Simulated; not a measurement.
## A computed series for HfB2: response to strain

The parent structure is HfB2 (space group P6/mmm, No. 191; a = 3.1457 Å, c = 3.4863 Å; relaxed with 0.1 eV smearing).

Strains are applied to the cell and any free atomic positions relax.

Computed with an electronic-structure code, PBE, PAW, cutoff 420 eV, scalar-relativistic without spin-orbit coupling.

Candidates:
(a) isotropic strain +0.50 %
(b) isotropic strain −2.00 %
(c) isotropic strain −3.00 %
(d) isotropic strain +1.00 %

Notes on the quantities. energy relative to the base: free energy F.

Problem. Order them by energy relative to the base, lowest first.

Solution. (a) isotropic strain +0.50 % (+1.7 meV/atom), (d) isotropic strain +1.00 % (+6.8 meV/atom), (b) isotropic strain −2.00 % (+30 meV/atom), (c) isotropic strain −3.00 % (+69 meV/atom)

Stability against distortions was not tested. All final runs are without spin polarisation.
